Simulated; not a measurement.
Take ZnO in the wurtzite structure (space group P6_3mc, No. 186; a = 3.230 Å, c = 5.215 Å) as the base.

Now apply this change: S replaces 75.0 % of the O, ordered in a cell of 8 atoms (starting symmetry Cm) and fully relaxed.

The other end (x = 1) is ZnS in the wurtzite structure (space group P6_3mc, No. 186): 19.23 Å³/atom, gap 2.15 eV.

Levels (PAW): PBEsol (420 eV, no spin-orbit coupling); PBEsol+SOC (420 eV, spin-orbit coupling included).

The geometry is relaxed with PBEsol.

- PBEsol band gap = 0.69 eV
- PBEsol valence-band top at Γ = 0.00, -0.02, -0.28 eV
- PBEsol gap character = direct at Γ
- PBEsol width of the top valence band = 1.60 eV

What does PBEsol+SOC give at this geometry for the band gap, valence-band top at Γ, gap character and width of the top valence band?

The band gap drops by 0.01 eV (0.69 eV → 0.68 eV); the valence-band top at Γ (three highest Kramers pairs, from the VBM) changes from 0.00, -0.02, -0.28 eV to 0.00, -0.04, -0.30 eV; the gap character (in this cell's own zone, which can be folded) stays direct at Γ; the width of the top valence band stays 1.60 eV.

Single points use the geometry relaxed with PBEsol. Differences between runs with and without spin-orbit coupling are approximate. These are small ordered cells, not random alloys; other orderings at the same x differ. No phonon test of stability was made. k-point labels follow each cell's own Brillouin zone.
